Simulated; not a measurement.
Base system: InSb in the zinc blende structure (space group F-43m, No. 216).

```cif
data_In4Sb4
_chemical_formula_sum 'In4 Sb4'
_space_group_name_H-M_alt 'F-43m'
_space_group_IT_number 216
_space_group_name_Hall 'F -4 2 3'
_cell_length_a 6.55615
_cell_length_b 6.55615
_cell_length_c 6.55615
_cell_angle_alpha 90.000
_cell_angle_beta 90.000
_cell_angle_gamma 90.000
loop_
_atom_site_label
_atom_site_type_symbol
_atom_site_symmetry_multiplicity
_atom_site_Wyckoff_symbol
_atom_site_fract_x
_atom_site_fract_y
_atom_site_fract_z
_atom_site_occupancy
In1 In 4 a 0.00000 0.00000 0.00000 1
Sb1 Sb 4 d 0.75000 0.75000 0.75000 1
```
(The calculation used a cell of 2 atoms; values per cell refer to that cell.)

The values are results of Kohn–Sham DFT with the r2SCAN functional, run with PAW and 500 eV plane waves, without spin-orbit coupling, not measurements.

For the base:

- Pressure: 0.0 GPa
- Band gap: zero

It is then changed as follows: an isotropic linear strain of +2.00 %, atoms relaxed at fixed cell.

**Question.** Estimate the effect on the energy relative to the base.

**Answer.** The energy grows by 16 meV/atom.

**Question.** How does this affect the pressure?

**Answer.** The pressure goes from zero to -2.2 GPa.

**Question.** How does this affect the band gap?

**Answer.** The band gap remains zero.

With Sb present, leaving out spin-orbit coupling can change the band edges. Whether these cells are dynamically stable was not tested. The final runs are not spin-polarised. Gaps under 0.05 eV, about the width of the smearing, are given as zero. The zero or small gap of InSb can change with the level of theory.
